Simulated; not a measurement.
Base system: MoS$_{2}$ in the 2H-MoS2 type structure (space group P6_3/mmc, No. 194; a = 3.109 Å, c = 11.709 Å as relaxed with PBEsol-D3(BJ) without load, which is clearly shorter than the measured cell, above all along c; layered, stacked along the Cartesian z axis).

Perturbation: a hydrostatic pressure of 7 GPa.

Levels (PAW): PBEsol-D3(BJ) (420 eV, spin-orbit coupling left out); r2SCAN (500 eV, without spin-orbit coupling); HSE06 (420 eV, no spin-orbit coupling).

At the geometry relaxed with PBEsol-D3(BJ), these levels gave the following band gaps, in shuffled order: (a) 0.69 eV, (b) 0.18 eV, (c) 0.33 eV.

**Question.** Match each gap to its level.

**Answer.** (a) HSE06; (b) PBEsol-D3(BJ); (c) r2SCAN.

Single points use the geometry relaxed with PBEsol-D3(BJ). HSE06 was sampled on its mesh, a few special points and the semilocal edge points, so its gap is an upper bound. Load acts through the strain it causes; cell and atoms are relaxed under it. Stability against distortions was not tested. Competing high-pressure phases were not computed. The zero or small gap of MoS2 under pressure 7 GPa can change with the level of theory.
